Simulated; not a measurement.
InP under load (space group R3m), PBEsol with spin-orbit coupling, rigid bands. Condition of this run: uniaxial stress along [111] of -1 GPa (compression positive) (the target of the relaxation). Band gap 0.49 eV, N_c = 2.73e17 cm⁻³ and N_v = 1.37e19 cm⁻³ at 300 K, direction-averaged conductivity masses of 0.0544 mₑ (electrons) and 0.509 mₑ (holes). Take k_BT = 0.02585 eV.

**Question.** What thermal injection velocity √(2k_BT/πm) limits a ballistic channel?

**Answer.** 2.31e7 cm/s for electrons and 7.54e6 cm/s for holes, a ratio of √(m_h/m_e) = 3.06, for dilute carriers.

**Question.** A film of it is 8 nm thick. Estimate the confinement energies in an infinite well.

**Answer.** ħ²π²/(2m t²) = 0.376 eV·nm²/(m/mₑ × t²) gives 108 meV for electrons and 11.5 meV for holes, so the gap would widen to about 0.61 eV. Finite barriers and nonparabolic bands lower this, and with several valleys or bands the heaviest mass along the normal sets the lowest level, not this average.

**Question.** Find the intrinsic carrier density and the intrinsic Fermi level.

**Answer.** n_i = √(N_c N_v) exp(−E_g/2k_BT) = 1.93e18 × exp(−9.48) = 1.5e14 cm⁻³. The level lies (k_BT/2) ln(N_v/N_c) = 51 meV from mid-gap (positive towards the conduction band). Each 0.1 eV added to the gap lowers n_i by a factor of 6.9.

Rigid bands with the computed gap, which PBEsol puts far below the measured one, so that real InP has an n_i lower by orders of magnitude; masses take one relaxation time for all states.
